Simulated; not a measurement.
# SnS (Fm-3m, No. 225; start mp-1876; another space group than a measured phase of this formula): equilibrium lattice constant a by level of theory

No measured value is used here.

| level (code) | value (Å) |
|---|---|
| LDA | 5.694 |
| PBE | 5.851 |
| PBEsol | … |
| PBE-D3(BJ) | 5.774 |
| PBE-D4 | 5.774 |

What belongs in the gaps?


- PBEsol, value (Å): 5.745

LDA, PBE, PBEsol, PBE-D3(BJ), PBE-D4: the relaxation could not lower the start's symmetry, so the cell can be a saddle point above a distorted one. In the dispersion-corrected cell (PBE-D3(BJ), PBE-D4), a distance lies near a switch of the dispersion term, which can move the cell. The program's density-functional and Hartree–Fock values are scalar-relativistic unless marked +SOC, with PAW data made under PBE.

A start named mp-… is a Materials Project structure, which can be a computed phase never made.
